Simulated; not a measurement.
## Band gap of CdCO3 (R-3c, No. 167) at several levels of theory

No measured value is used here.

```csv
level (code),value (eV),cell (Å³/atom)
LDA,2.99,10.91
PBEsol,2.80,11.41
r²SCAN,3.47,11.50
r²SCAN+rVV10,3.49,11.33
HSE06,4.74,11.50
```

Computed values are for a static lattice. Spin–orbit coupling is included only where a level's name says +SOC; with heavier elements it mostly lowers gaps and can invert bands.  LDA, PBEsol, r²SCAN, r²SCAN+rVV10, HSE06: the gap is read on the k mesh or supercell of the run alone and can be too large. Values are at the level's own relaxed cell; HSE06 at the r²SCAN cell. K meshes differ between the levels. The program's density-functional and Hartree–Fock values are scalar-relativistic unless marked +SOC, with PAW data made under PBE.

The program is a code for electronic structure.
